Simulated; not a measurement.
**BaS$_{3}$ (space group P-42_1m, No. 113)**

```xyz
8
Lattice="6.9574 0.0000 0.0000 0.0000 6.9574 0.0000 0.0000 0.0000 4.2142" Properties=species:S:1:pos:R:3 pbc="T T T"
Ba     3.4787     3.4787     0.0000
Ba     0.0000     0.0000     0.0000
S      4.7294     5.7066     1.9926
S      5.7066     2.2280     2.2216
S      2.2280     1.2507     1.9926
S      1.2507     4.7294     2.2216
S      3.4787     0.0000     0.8717
S      0.0000     3.4787     3.3425
```

Calculations: Kohn–Sham DFT with the PBE functional, run with PAW and 420 eV plane waves, no SOC. k-mesh 5×5×8 (Γ-centred); smearing 0.05 eV (Fermi–Dirac).

| Property | Result |
|---|---|
| Volume per atom | 25.50 Å³ |
| Density | 3.80 g/cm³ |
| Band gap | 1.41 eV, indirect, Γ → k = (0, 0, 0.125) in the run's primitive reciprocal basis |
| Electron mass | 1.2 mₑ along k, 0.49 mₑ across |
| Total energy | -2165.018 eV/atom (σ→0; compares only within this code and set-up) |

Effective masses come from finite differences of ±0.01 Å⁻¹. Along k means along the line from Γ to the band edge. No phonon test of stability was made.
